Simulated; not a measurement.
**PbTiO3, pressure series**

Base system: PbTiO$_{3}$ (space group P4mm, No. 99).

```
CELL_PARAMETERS angstrom
      3.83904     0.00000     0.00000
      0.00000     3.83904     0.00000
      0.00000     0.00000     4.78148
ATOMIC_POSITIONS crystal
  Ti 0.50000 0.50000 0.48107
  Pb 0.00000 0.00000 0.04007
  O  0.50000 0.50000 0.84497
  O  0.50000 0.00000 0.36994
  O  0.00000 0.50000 0.36994
```

Cell and atoms are relaxed at each pressure.

Method: PBE, PAW, 420 eV (scalar-relativistic without spin-orbit coupling).

| pressure (GPa) | band gap (eV) |
|---|---|
| -2 | 2.08 |
| -1 | ? |
| 0 | 1.97 |
| 1.8 | 1.89 |
| 4.2 | 1.77 |

Question: Fit E_g = E₀ + αP + βP² to the rows shown and predict the withheld row.

Answer: Least squares on the printed values gives E₀ = 1.97 eV, α = -50.7 meV/GPa, β = 0.52 meV/GPa² (largest residual 0.00 eV); this predicts 2.03 eV, and the run gives 2.02 eV, in agreement.

Spin-orbit coupling, missing from the scalar runs, can matter with Pb. Load acts through the strain it causes; cell and atoms are relaxed under it. No phonon test of stability was made. The final runs are not spin-polarised.
